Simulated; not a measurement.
Base system: Bi2Te3 in the Bi2Te3 type structure (space group R-3m, No. 166).

```cif
data_Bi2Te3
_chemical_formula_sum 'Bi2 Te3'
_space_group_name_H-M_alt 'P 1'
_space_group_IT_number 1
_cell_length_a 10.40818
_cell_length_b 10.40818
_cell_length_c 10.40818
_cell_angle_alpha 24.333
_cell_angle_beta 24.333
_cell_angle_gamma 24.333
loop_
_space_group_symop_operation_xyz
  'x, y, z'
loop_
_atom_site_label
_atom_site_type_symbol
_atom_site_fract_x
_atom_site_fract_y
_atom_site_fract_z
_atom_site_occupancy
Bi1 Bi 0.40015 0.40015 0.40015 1
Bi2 Bi 0.59985 0.59985 0.59985 1
Te1 Te 0.00000 0.00000 0.00000 1
Te2 Te 0.20935 0.20935 0.20935 1
Te3 Te 0.79065 0.79065 0.79065 1
```

Method: PBE-D3(BJ) (PAW, without spin-orbit coupling).

For the base:

- Valence-band top at Γ = 0.00, -0.90, -0.90 eV
- Band gap = 0.26 eV

One thing is altered: a free-standing slab of 4 layers (20 atoms, 5 a layer) is cut normal to the stacking axis, with 15 Å of vacuum and the in-plane cell relaxed.

Q: What happens to the thickness between the outermost nuclei?

A: The thickness between the outermost nuclei is 37.85 Å.

Q: What happens to the valence-band top at Γ?

A: The valence-band top at Γ (three highest levels, from the VBM) changes from 0.00, -0.90, -0.90 eV to 0.00, -0.16, -0.29 eV.

Q: What happens to the band gap?

A: The band gap increases by 0.135 eV, from 0.26 eV to 0.40 eV.

Q: Predict the new gap character.

A: The gap character is direct at Γ.

Spin-orbit coupling, missing from the scalar runs, can matter with Bi and Te. Stability against distortions was not tested. A zero or small gap of Bi2Te3 can be the functional's error rather than a property of the material. k-point labels follow each cell's own Brillouin zone.
